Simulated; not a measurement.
Starting geometry of a relaxation of a model of amorphous Zr$_{20}$O$_{41}$K$_{2}$, as a machine-learned potential (CHGNet) left it. It is a model cell: composition and starting density were chosen by hand, and all elements were melted together.

```yaml
crystal:
  lattice:
    - [9.42546, 0.00000, 0.00000]
    - [0.00000, 9.42546, 0.00000]
    - [0.00000, 0.00000, 9.42546]
  atoms:
    - { symbol: Zr, position: [0.42693, 0.46964, 0.25529] }
    - { symbol: Zr, position: [0.69675, 0.14802, 0.20845] }
    - { symbol: Zr, position: [0.92723, 0.93254, 0.05621] }
    - { symbol: Zr, position: [0.85169, 0.22843, 0.84323] }
    - { symbol: Zr, position: [0.18424, 0.28709, 0.65169] }
    - { symbol: Zr, position: [0.52161, 0.48532, 0.84360] }
    - { symbol: Zr, position: [0.68677, 0.36005, 0.49748] }
    - { symbol: Zr, position: [0.02272, 0.46163, 0.35894] }
    - { symbol: Zr, position: [0.18743, 0.80871, 0.29530] }
    - { symbol: Zr, position: [0.45838, 0.15652, 0.81949] }
    - { symbol: Zr, position: [0.67358, 0.84073, 0.74218] }
    - { symbol: Zr, position: [0.46728, 0.00434, 0.47983] }
    - { symbol: Zr, position: [0.02930, 0.91153, 0.68606] }
    - { symbol: Zr, position: [0.75695, 0.53436, 0.10766] }
    - { symbol: Zr, position: [0.82210, 0.78453, 0.40727] }
    - { symbol: Zr, position: [0.02725, 0.10339, 0.37823] }
    - { symbol: Zr, position: [0.56486, 0.80912, 0.10656] }
    - { symbol: Zr, position: [0.28682, 0.82531, 0.89276] }
    - { symbol: Zr, position: [0.33566, 0.08998, 0.14628] }
    - { symbol: Zr, position: [0.35370, 0.63573, 0.59308] }
    - { symbol: O, position: [0.13767, 0.29210, 0.42762] }
    - { symbol: O, position: [0.33453, 0.62243, 0.82716] }
    - { symbol: O, position: [0.27064, 0.02808, 0.35846] }
    - { symbol: O, position: [0.86391, 0.78078, 0.63948] }
    - { symbol: O, position: [0.95283, 0.47584, 0.15817] }
    - { symbol: O, position: [0.74904, 0.71062, 0.96567] }
    - { symbol: O, position: [0.21699, 0.57966, 0.28542] }
    - { symbol: O, position: [0.83063, 0.31571, 0.64578] }
    - { symbol: O, position: [0.06310, 0.83418, 0.90349] }
    - { symbol: O, position: [0.53096, 0.16645, 0.03084] }
    - { symbol: O, position: [0.72795, 0.40993, 0.92669] }
    - { symbol: O, position: [0.57327, 0.32857, 0.70040] }
    - { symbol: O, position: [0.32564, 0.83030, 0.11945] }
    - { symbol: O, position: [0.36220, 0.78333, 0.43865] }
    - { symbol: O, position: [0.34039, 0.13949, 0.62338] }
    - { symbol: O, position: [0.85145, 0.00217, 0.81723] }
    - { symbol: O, position: [0.34146, 0.34460, 0.82464] }
    - { symbol: O, position: [0.86647, 0.16588, 0.06083] }
    - { symbol: O, position: [0.50764, 0.85624, 0.89822] }
    - { symbol: O, position: [0.23491, 0.83360, 0.68019] }
    - { symbol: O, position: [0.04065, 0.87266, 0.45587] }
    - { symbol: O, position: [0.87417, 0.27052, 0.35829] }
    - { symbol: O, position: [0.68246, 0.69363, 0.25383] }
    - { symbol: O, position: [0.32383, 0.30047, 0.18862] }
    - { symbol: O, position: [0.71551, 0.95503, 0.08387] }
    - { symbol: O, position: [0.64036, 0.38447, 0.24146] }
    - { symbol: O, position: [0.47915, 0.49073, 0.46420] }
    - { symbol: O, position: [0.04937, 0.29526, 0.82709] }
    - { symbol: O, position: [0.10153, 0.02321, 0.17054] }
    - { symbol: O, position: [0.59748, 0.17675, 0.42431] }
    - { symbol: O, position: [0.17803, 0.50843, 0.58815] }
    - { symbol: O, position: [0.85104, 0.55488, 0.45014] }
    - { symbol: O, position: [0.64048, 0.85468, 0.50766] }
    - { symbol: O, position: [0.50351, 0.56675, 0.06858] }
    - { symbol: O, position: [0.57213, 0.02356, 0.69070] }
    - { symbol: O, position: [0.57394, 0.64102, 0.70111] }
    - { symbol: O, position: [0.29055, 0.05238, 0.92659] }
    - { symbol: O, position: [0.51555, 0.99211, 0.24775] }
    - { symbol: O, position: [0.04649, 0.10786, 0.60520] }
    - { symbol: O, position: [0.83527, 0.00032, 0.32018] }
    - { symbol: O, position: [0.97535, 0.77189, 0.20836] }
    - { symbol: K, position: [0.17134, 0.46472, 0.00282] }
    - { symbol: K, position: [0.93363, 0.55806, 0.75342] }
```

Method: PBE, scalar-relativistic without spin-orbit coupling (plane waves to 420 eV, PAW). Sampling: the zone centre alone; Fermi-Dirac width 0.02 eV; no spin polarisation. The cell may change its volume and shape.

Bonds are counted up to Zr-Zr 3.41 Å, Zr-O 2.84 Å, Zr-K 3.94 Å, O-O 1.58 Å, O-K 3.23 Å, K-K 4.47 Å. Two cations that share two anions don't count as bonded, nor two that share one unless they lie closer than Zr-Zr 3.32 Å, Zr-K 3.83 Å, K-K 4.34 Å.

Problem. What does the relaxation do?

Solution. The energy falls by 19 meV/atom in 23 steps, and the largest force component goes from 0.45 to 0.024 eV/Å. The run converged. The volume changes by -3.1 %, to 811.5 Å³ (the energy change holds a step of up to some meV/atom where a fresh plane-wave basis is taken at the new cell). Stress components of up to 0.1 GPa stay. Mean coordination at one set of cut-offs (metal atoms count anions alone where O, N, F or Cl are present): Zr 6.50 to 6.60, O 3.51 to 3.56, K 7.00 to 7.00.

Problem. How do the atoms move (Å, apart from the cell's own change and a common shift)?

Solution. 
```csv
atom,dx,dy,dz
O32,0.49,-0.32,0.35
O28,0.41,0.36,-0.18
O55,-0.51,-0.24,0.07
K63,0.25,0.16,0.33
O26,0.25,0.06,0.33
O36,-0.26,0.12,-0.30
Zr3,-0.11,-0.33,0.18
O31,0.16,0.27,0.10
Zr14,0.20,0.06,0.24
O39,0.07,-0.29,0.02
O37,0.17,0.18,-0.16
O61,-0.03,-0.27,0.09
O52,-0.07,-0.01,-0.28
O60,-0.02,-0.14,-0.22
O25,0.17,-0.19,0.04
O38,-0.13,0.17,-0.14
O45,-0.07,0.07,-0.20
O35,-0.09,0.20,-0.06
Zr5,-0.19,0.07,-0.09
Zr7,0.21,-0.03,0.00
O43,-0.19,0.02,0.10
Zr4,-0.15,0.13,-0.03
Zr6,0.14,0.08,0.10
K62,0.15,-0.11,0.02
O42,-0.10,-0.14,-0.03
O29,-0.10,0.12,-0.02
O53,0.04,0.15,0.03
O49,-0.04,-0.14,0.00
O56,0.07,-0.12,-0.04
O22,-0.09,0.05,-0.09
Zr11,-0.04,0.09,-0.09
Zr10,-0.08,0.11,-0.03
O59,-0.11,0.00,-0.08
Zr12,-0.10,0.09,0.02
Zr8,0.13,-0.01,0.03
O30,-0.05,0.11,-0.04
O47,-0.01,-0.09,0.08
O21,-0.03,-0.06,-0.09
O24,-0.01,-0.11,0.01
O27,0.07,0.01,0.08
O51,-0.08,0.02,-0.07
O50,-0.01,-0.01,0.10
O40,-0.06,0.08,-0.02
Zr13,-0.09,0.05,-0.01
Zr1,0.07,-0.03,0.05
Zr16,-0.04,-0.08,-0.03
Zr2,0.01,0.02,-0.08
Zr18,-0.01,0.04,-0.07
Zr15,-0.04,-0.05,0.04
O33,-0.04,-0.05,-0.04
O41,-0.07,0.00,-0.03
O58,-0.03,0.04,-0.04
O44,0.00,-0.01,0.07
Zr9,0.05,-0.02,0.02
O23,-0.06,0.00,0.01
Zr20,0.01,-0.05,0.00
O54,-0.04,-0.01,-0.01
O46,0.04,0.00,0.00
Zr19,-0.02,0.02,-0.03
Zr17,-0.01,-0.01,0.03
O48,0.00,-0.02,0.02
O34,0.01,0.01,0.03
O57,-0.01,-0.01,0.02
```
